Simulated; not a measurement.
Output of an unnamed-code run (abridged):

```
WARN basis.ecutwfc = 420 eV, the default
WARN dft: RAYON_NUM_THREADS=1 ignored (pool sized by the plan → 1); use --threads N
Li: projections on atomic orbitals take those of the free atom 1s2 2s1, of charge +0.00 (hamiltonian.pseudopotentials.projection_atoms) …
Cr: projections on atomic orbitals take those of the free atom [Ne] 3s2 3p6 3d5 4s1, of charge +0.00 (hamiltonian.pseudopotentials.projection_atoms) …
Si: projections on atomic orbitals take those of the free atom [Ne] 3s2 3p2, of charge +0.00 (hamiltonian.pseudopotentials.projection_atoms) …
O: projections on atomic orbitals take those of the free atom [He] 2s2 2p4, of charge +0.00 (hamiltonian.pseudopotentials.projection_atoms) …
Pseudopotentials: kind: paw
Pseudopotential: Li, paw, valence charge 3
Pseudopotential: Cr, paw, valence charge 14
Pseudopotential: Si, paw, valence charge 4
Pseudopotential: O, paw, valence charge 6
Crystal: 40 atoms, lattice volume = 360.088 Å³
Basis set: ecut = 420 eV, 7041 PW (Γ), exchange–correlation on 72×80×180 points (8 copies of the dense FFT grid, shifted against one another)
Bands: 160, of which v1, the nominal top of the filled ones, is band 114 counted from 1 (113 counted from 0)
Symmetry: 2 space group operations
Space group: P-1 (ITA 2), of the structure as read, at distance tolerance 7.1e-5 Å
Magnetic group: BNS 2.4 (UNI 4), of the structure as read, at distance tolerance 7.1e-5 Å
k-points: 10 of 18
PAW frozen core: Cr, regenerated for the run's functional, and the local potential with it
PAW frozen core: Si, regenerated for the run's functional, and the local potential with it
PAW frozen core: O, regenerated for the run's functional, and the local potential with it
Initial density: superposition of atomic densities (chi_scale 0.1, normalization cell, long waves kept (reshape's long-wave potential 0.37 eV rms))
Starting moments: Σ|m| = 12 μB on 4 of 40 sites
Initial wavefunctions: pseudopotential atomic-orbital guess
Eigensolver: davidson
Functional: x = pbesol(κ = 0.804, μ = 0.12345679012345678), c = pbesol(β = 0.046)
SCF iter   1: F=—  HF=-29568.759403 eV  |F-HF|=—  |Δ(HF+E_count)|=         —  Δρ=6.15e-2 (↑6.15e-2 ↓3.73e-2)  dr2=3.67e1  dr2_m=1.71e0  M=12.000 μB ∫|m|=15.749 μB  β_m=1.00  ethr=3.10e-3  ⟨swp⟩=6.2  Hψ=11701  notcnv=0  defer=195
all-band conjugate gradients solve this SCF's bands
preconditioner: auto → Resta (q_TF=auto, 2.528 Å⁻¹)
spin=Collinear: Resta preconditioning applied to the charge; magnetization (m = ρ↑ − ρ↓) channel mixes plain (no charge-response kernel on spin).
SCF iter   2: F=—  HF=-29565.736657 eV  |F-HF|=—  |Δ(HF+E_count)|=    3.02e0  Δρ=2.57e-2 (↑2.57e-2 ↓2.08e-2)  dr2=7.78e0  dr2_m=2.34e-1  M=12.000 μB ∫|m|=14.797 μB  β_m=0.30  ethr=3.10e-3  ⟨swp⟩=2.5  Hψ=7169  notcnv=0  defer=719
   [... lines left out ...]
iter 17 met the thresholds in force, and the SCF goes on: an eigenvalue changes by 0.11 meV, over its tolerance of 0.06 meV (output.eigenvalues, Limitations)
SCF iter  17: F=-29567.993009 eV  HF=-29567.993009 eV  |F-HF|=1.63e-8  |Δ(HF+E_count)|=   2.12e-8  Δρ=1.88e-6 (↑1.88e-6 ↓1.10e-6)  dr2=1.89e-8  dr2_m=1.80e-9  M=12.000 μB ∫|m|=13.367 μB  β_m=1.00  ethr=3.38e-11  ⟨swp⟩=2.0  Hψ=7840  notcnv=0
Mixer restart at iter 17: flushing history
SCF iter  18: F=-29567.993009 eV  HF=-29567.993009 eV  |F-HF|=1.05e-7  |Δ(HF+E_count)|=   2.49e-8  Δρ=3.09e-6 (↑3.09e-6 ↓2.96e-6)  dr2=1.14e-7  dr2_m=4.52e-10  M=12.000 μB ∫|m|=13.367 μB  β_m=1.00  ethr=8.31e-12  ⟨swp⟩=2.3  Hψ=4838  notcnv=0  κ⁻¹=1.0e0(r=1)
SCF iter  19: F=-29567.993009 eV  HF=-29567.993009 eV  |F-HF|=3.81e-9  |Δ(HF+E_count)|=   2.78e-8  Δρ=6.39e-7 (↑5.12e-7 ↓6.39e-7)  dr2=4.21e-9  dr2_m=7.09e-11  M=12.000 μB ∫|m|=13.367 μB  ethr=8.31e-12  ⟨swp⟩=1.1  Hψ=7541  notcnv=0
SCF 1 converged in 19 iterations: F = -29567.993009 eV  dr2 = 4.21e-9
WARN: an SCF from antiferromagnetic starting moments (0.00, 0.00, 0.00, 0.00, 0.00, 0.00, 0.00, 0.00, 0.00, 0.00, 0.00, 0.00, -3.00, 3.00, -3.00, 3.00, 0.00, …
SCF converged after 19 iterations
an eigenvalue changed by more than its tolerance at an iteration that met the thresholds in force, so the SCF went on 2 times, its first undamped step at …
Magnetization: 12.0000 μB (120.0000 up, 108.0000 down)
Absolute magnetization: 13.3965 μB (∫|ρ↑−ρ↓|, with the PAW one-centre terms)
Spin contamination: 0.1920 ħ² per cell (⟨S²⟩ above its minimum at these occupations)
Per-site moments (μB) at R_I (Å): [(-0.0004395142177399542, 0.8661203132875378), (-0.00044109142668381654, 0.8661551253710492), (0.0005486990996673799, 0.866868506879107), (0.0005458462465378998, 0.8669133668855705), (-0.00014665596101427045, [...]
Free energy (F): -29567.993009 eV
Harris-Foulkes:  -29567.993009 eV  (|F-HF|=3.81e-9)
Internal energy: -29567.993009 eV  (E = F + TS)
E sigma→0 (E₀):  -29567.993009 eV
Fermi energy:    8.193944 eV
--- Per-component energies (eV) ---
  E_band       = -2139.891154
  E_kinetic    = 5302.952241
  E_local      = -16536.208410  (includes V_loc(G=0)·N_el)
  E_nonlocal   = 977.129643
  E_hartree    = 6445.677834
  E_xc         = -2365.582371
  E_vxc        = -2944.483745  (∫ρ·V_xc dr)
  E_hubbard    = 7.605906  (on-site DFT+U / exact-exchange correction)
  E_vhub       = -16.989147  (the Hubbard potential's part of the band-sum identity)
  E_paw        = -9945.936945  (= ΣΔE_a)
   [... lines left out ...]
      -15.399452       0.320293       0.129066
        0.320293     -14.672782       0.726221
        0.129068       0.726220     -15.492049
  P = ⅓ Tr σ = -15.1881 GPa (-151.881 kbar)
  The stress holds the Pulay correction. Without it, at fixed plane waves, as pw.x and ABINIT print it: P = -15.9307 GPa
--- Band table (eV; the first three rows and the last of 20) ---
  k-point 0 ↑: bands = ["-65.3192", "-65.3191", "-65.3085", "-65.3084", "-36.8342", "-36.8341", "-36.7679", "-36.7673", "-36.7631", "-36.7627", "-36.7438", "-36.7433", "-36.7302", "-36.7296", "-36.7239", "-36.7238", "-36.5882", "-36.5861", [...]
  k-point 1 ↑: bands = ["-65.3191", "-65.3191", "-65.3085", "-65.3084", "-36.8341", "-36.8341", "-36.7676", "-36.7676", "-36.7629", "-36.7629", "-36.7436", "-36.7435", "-36.7299", "-36.7299", "-36.7239", "-36.7239", "-36.5882", "-36.5861", [...]
  k-point 2 ↑: bands = ["-65.3192", "-65.3192", "-65.3085", "-65.3085", "-36.8344", "-36.8343", "-36.7683", "-36.7680", "-36.7631", "-36.7629", "-36.7438", "-36.7435", "-36.7299", "-36.7297", "-36.7242", "-36.7242", "-36.5882", "-36.5861", [...]
  k-point 9 ↓: bands = ["-62.2369", "-62.2369", "-62.2307", "-62.2307", "-36.5887", "-36.5866", "-36.3571", "-36.3570", "-36.3507", "-36.3506", "-35.8018", "-35.8012", "-35.7904", "-35.7898", "-35.3953", "-35.3950", "-33.8517", "-33.8517", [...]
Occupation matrices written to occupation_matrices
```

The structure:

```xyz
40
Lattice="5.0880 0.0000 0.0000 -1.6680 5.6572 0.0000 -1.6270 -1.6490 12.5101" Properties=species:S:1:pos:R:3 pbc="T T T"
Li    -0.8340     2.8286     0.0000
Li     1.7305    -0.8245     6.2550
Li     0.0000     0.0000     0.0000
Li     0.8965     2.0041     6.2550
Li     4.2554     1.3486     2.4889
Li    -2.4624     2.6596    10.0212
Li     0.0637     3.3536     8.7438
Li     1.7293     0.6546     3.7663
Li     1.6355     2.0585     1.1480
Li     0.1575     1.9497    11.3620
Li     2.5319     4.0627     7.4031
Li    -0.7389    -0.0545     5.1070
Cr     0.8987     0.5598     8.7394
Cr     0.8943     3.4484     3.7707
Cr     3.4236     4.2115     2.4841
Cr    -1.6306    -0.2033    10.0259
Si     0.8790     4.9618     1.1995
Si     0.9139    -0.9536    11.3106
Si    -1.6448     1.3083     7.4545
Si     3.4378     2.6999     5.0556
O      2.3897     3.9957     0.7707
O     -0.5967     0.0125    11.7393
O     -0.1344     0.3429     7.0259
O      1.9274     3.6654     5.4842
O     -0.1410     1.8409     4.4166
O      1.9340     2.1673     8.0935
O      0.7555     3.8455    10.6715
O      1.0375     0.1628     1.8386
O      3.2364     0.8903     0.5148
O     -1.4435     3.1179    11.9953
O     -0.9549     2.8941     6.7699
O      2.7479     1.1142     5.7401
O     -0.8428     4.3217     4.4307
O      2.6358    -0.3135     8.0794
O      1.7213     0.6690    10.6858
O      0.0717     3.3392     1.8242
O      2.6472     2.4776     3.3551
O     -0.8542     1.5306     9.1550
O      0.1232    -1.1754     9.6104
O      1.6698     5.1836     2.8997
```
Moments meant for the start (each program seeds them in its own way; μB, in the order of the atoms Li Li Li Li Li Li Li Li Li Li Li Li Cr Cr Cr Cr Si Si Si Si O O O O O O O O O O O O O O O O O O O O): 0.0 0.0 0.0 0.0 0.0 0.0 0.0 0.0 0.0 0.0 0.0 0.0 3.0 3.0 3.0 3.0 0.0 0.0 0.0 0.0 0.0 0.0 0.0 0.0 0.0 0.0 0.0 0.0 0.0 0.0 0.0 0.0 0.0 0.0 0.0 0.0 0.0 0.0 0.0 0.0.

Write an input that gives this output.

Other spellings and defaults could give the same log, and not every line can be read from it. The input that was run (DFT, PBEsol+U, plane waves, default PAW files made with PBE):

Unnamed-code input:
```yaml
# Li3CrSiO5
crystal:
  lattice:
    - [5.087980, 0.000000, 0.000000]
    - [-1.667984, 5.657222, 0.000000]
    - [-1.627004, -1.648998, 12.510062]
  atoms:
    - { symbol: Li, position: [0.000000, 0.500000, 0.000000] }
    - { symbol: Li, position: [0.500000, 0.000000, 0.500000] }
    - { symbol: Li, position: [0.000000, 0.000000, 0.000000] }
    - { symbol: Li, position: [0.500000, 0.500000, 0.500000] }
    - { symbol: Li, position: [0.997140, 0.296380, 0.198950] }
    - { symbol: Li, position: [0.002860, 0.703620, 0.801050] }
    - { symbol: Li, position: [0.497140, 0.796530, 0.698940] }
    - { symbol: Li, position: [0.502860, 0.203470, 0.301060] }
    - { symbol: Li, position: [0.478850, 0.390620, 0.091770] }
    - { symbol: Li, position: [0.521150, 0.609380, 0.908230] }
    - { symbol: Li, position: [0.978840, 0.890640, 0.591770] }
    - { symbol: Li, position: [0.021160, 0.109360, 0.408230] }
    - { symbol: Cr, position: [0.499220, 0.302580, 0.698590], spin: 3.0 }
    - { symbol: Cr, position: [0.500780, 0.697420, 0.301410], spin: 3.0 }
    - { symbol: Cr, position: [0.999400, 0.802330, 0.198570], spin: 3.0 }
    - { symbol: Cr, position: [0.000600, 0.197670, 0.801430], spin: 3.0 }
    - { symbol: Si, position: [0.500120, 0.905020, 0.095880] }
    - { symbol: Si, position: [0.499880, 0.094980, 0.904120] }
    - { symbol: Si, position: [0.000040, 0.404960, 0.595880] }
    - { symbol: Si, position: [0.999960, 0.595040, 0.404120] }
    - { symbol: O, position: [0.726800, 0.724260, 0.061610] }
    - { symbol: O, position: [0.273200, 0.275740, 0.938390] }
    - { symbol: O, position: [0.226710, 0.224310, 0.561620] }
    - { symbol: O, position: [0.773290, 0.775690, 0.438380] }
    - { symbol: O, position: [0.225590, 0.428310, 0.353040] }
    - { symbol: O, position: [0.774410, 0.571690, 0.646960] }
    - { symbol: O, position: [0.725610, 0.928390, 0.853030] }
    - { symbol: O, position: [0.274390, 0.071610, 0.146970] }
    - { symbol: O, position: [0.704780, 0.169370, 0.041150] }
    - { symbol: O, position: [0.295220, 0.830630, 0.958850] }
    - { symbol: O, position: [0.204790, 0.669310, 0.541160] }
    - { symbol: O, position: [0.795210, 0.330690, 0.458840] }
    - { symbol: O, position: [0.231880, 0.867160, 0.354170] }
    - { symbol: O, position: [0.768120, 0.132840, 0.645830] }
    - { symbol: O, position: [0.731850, 0.367240, 0.854180] }
    - { symbol: O, position: [0.268150, 0.632760, 0.145820] }
    - { symbol: O, position: [0.775250, 0.516130, 0.268190] }
    - { symbol: O, position: [0.224750, 0.483870, 0.731810] }
    - { symbol: O, position: [0.275160, 0.016160, 0.768210] }
    - { symbol: O, position: [0.724840, 0.983840, 0.231790] }
kpoints:
  mp_grid: { grid: [3, 3, 2] }
hamiltonian:
  xc: pbesol
  pseudopotentials: { kind: paw }
  hubbard: { sites: [{ species: Cr, l: d, u_eff: 3.7 }] }
magnetization:
  spin_polarized: true
scf:
  occupations: { method: fermi_dirac, width: 0.01 eV }
output:
  forces: true
  eigenvalues: true
  stress: true
```

The starting cell comes from a database of computed structures (which also holds hypothetical and non-ambient phases and stackings), without a prior relaxation at this level. Its lattice was rescaled by a random factor within 2.5 % of one. The magnetic order is the one reached from the typed start; others were not searched systematically. With U or open f shells several self-consistent states can exist. The program warned that, by what it read of turns of the moments, another magnetic order lies lower. With a pressure of about -15 GPa the cell is away from its equilibrium volume at this level. The unnamed code's pressure includes its estimate of the finite-basis (Pulay) stress. Without the estimate this run gives -15.93 GPa.

The unnamed code is a program for electronic structure.
